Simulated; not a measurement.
The parent structure is Sb in the fcc (Cu type) structure (space group Fm-3m, No. 225; a = 4.714 Å; relaxed with 0.1 eV smearing). Axes: x, y, z lie along the cube axes.

The values are results of PBEsol (PAW; 420 eV plane waves; without spin-orbit coupling), not measurements.

For the base:

- Shortest interatomic distance: 6.299 bohr
- Pressure: 0.0 GPa

The change: compressive biaxial strain of 2.36 % in the plane normal to [110], as in epitaxy on a mismatched substrate; the out-of-plane cell vector and the atoms relax.

Task: How does this affect the ratio −ε⊥/ε∥?

Result: The ratio −ε⊥/ε∥ comes out as 2.99.

Task: Estimate the effect on the shortest interatomic distance.

Result: The shortest interatomic distance shrinks by 0.1487 bohr to 6.151 bohr.

Task: Estimate the effect on the pressure.

Result: The pressure (mean of the normal stresses, compression positive) goes from zero to -1.1 GPa.

Stability against distortions was not tested. Under biaxial strain −2.36 %, plane normal [110], relaxed out of plane the cell ends below the base's energy or with stress of the wrong sign: the atoms slid into a distortion or the cell is elastically unstable, so the base is not a stable minimum at this level. This is not the structure that Sb has at room temperature and ambient pressure.
